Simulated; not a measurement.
**A short convergence ladder for ZnCl2 (P4_2/nmc, 6 atoms in the cell)**

```
CELL_PARAMETERS angstrom
      3.70381     0.00000     0.00000
      0.00000     3.70381     0.00000
      0.00000     0.00000    10.94112
ATOMIC_POSITIONS crystal
  Zn 0.00000 0.00000 0.00000
  Zn 0.50000 0.50000 0.50000
  Cl 0.50000 0.00000 0.12314
  Cl 0.50000 0.00000 0.62314
  Cl 0.00000 0.50000 0.37686
  Cl 0.00000 0.50000 0.87686
```

Base method: LDA (PW92), default PAW files made with PBE (plane waves).

Base settings: basis.ecutwfc = 420 eV; kpoints.mp_grid.grid = 7 7 3; hamiltonian.xc = lda; hamiltonian.pseudopotentials = {kind: paw} (the program's default PAW files); scf.occupations.method = fermi_dirac; scf.occupations.width = 0.02 eV.

Core times come from one kind of shared machine, to one figure; runs under 30 s give none.

**Zone-centre phonons against the cutoff**

In this ladder: scf.occupations.method = fixed; scf.occupations.width = default; phonons.method = dfpt; phonons.dielectric = true; phonons.rigid_motions = translations.

The mesh stays at the base's, so the ladder's end is converged at best in this setting alone.

Frequencies are those of the unrelaxed cell, without the LO-TO term of polar crystals.

Only quantities that move along the ladder and can be compared are tabulated.

ε∞ and Born charges come from denser meshes that the program picks itself.

```tsv
basis.ecutwfc	highest zone-centre frequency (cm⁻¹)	lowest optical frequency (cm⁻¹)	largest Born charge (mean of the diagonal) (e)	mean ε∞	core time / last (rough)
210 eV	312.1	14.9	1.947	3.130	0.5
295 eV	292.0	19.2	1.940	3.163	0.6
355 eV	293.3	19.6	1.939	3.166	0.7
420 eV	293.2	19.6	1.939	3.166	1
```

Coarsest basis.ecutwfc that holds the mean ε∞ within 0.02 of the last step, with all finer ones: 295 eV; the step before is off by 0.036.

Coarsest basis.ecutwfc that holds the highest zone-centre frequency within 1 cm⁻¹ of the last step, with all finer ones: 355 eV; the step before is off by 1.2 cm⁻¹.

Coarsest basis.ecutwfc that holds the largest Born charge (mean of the diagonal) within 0.005 e of the last step, with all finer ones: 295 eV; the step before is off by 0.008 e.

On the base run: the starting cell comes from a database of computed structures (which also holds hypothetical and non-ambient phases and stackings), without a prior relaxation at this level. Its lattice was rescaled by up to half a per cent. In the base run, with a pressure of about -3 GPa the cell is away from its equilibrium volume at this level.

Keys are those of the program.
